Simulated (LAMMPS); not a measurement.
The same deposition with several potentials, though not on the same termination of the substrate: 160 C and 160 Si atoms arriving one at a time, 3 ps apart with 0.2 eV each, on 934 to 949 Å² (depending on the potential) of the (001) face of SiC (zinc blende) held at 1000 K.

Potentials compared:
- SiC.gw: classical MD, pair style gw, file SiC.gw (LAMMPS)
- SiCGe.tersoff-Si(D)-C: classical MD, pair style tersoff, file SiCGe.tersoff (SiCGe.tersoff-Si(D)-C) (LAMMPS); Tersoff, Phys Rev B, 39, 5566 (1989)
- SiC_1994.tersoff: classical MD, pair style tersoff, file SiC_1994.tersoff (LAMMPS); Tersoff, Phys Rev B, 49, 16349 (1994)
- SiC_Erhart-Albe.tersoff: classical MD, pair style tersoff, file SiC_Erhart-Albe.tersoff (LAMMPS); Erhart and Albe, Phys Rev B, 71, 035211 (2005)

| potential | height | film | roughness | mean coordination inside the film |
|---|---|---|---|---|
| SiC.gw | 4.4 Å | disordered | 1.2 Å | 3.68 |
| SiCGe.tersoff-Si(D)-C | 4.8 Å | disordered | 1.3 Å | 3.15 |
| SiC_1994.tersoff | 4.2 Å | disordered | 1.4 Å | 3.98 |
| SiC_Erhart-Albe.tersoff | 5.3 Å | disordered | 1.6 Å | 2.99 |

Caution: growth rates of MD are many orders above those of real deposition.

Caution: the face is polar, and the substrates differ. The one for SiC_Erhart-Albe.tersoff has an extra layer of Si, the others an extra layer of C, so that row's differences from the others can't be put down to the potential alone.

Caution: the coordination counts neighbours within 2.3 Å. This takes in Si–C bonds but misses Si–Si bonds of normal length, so a low value needn't mean broken bonds.
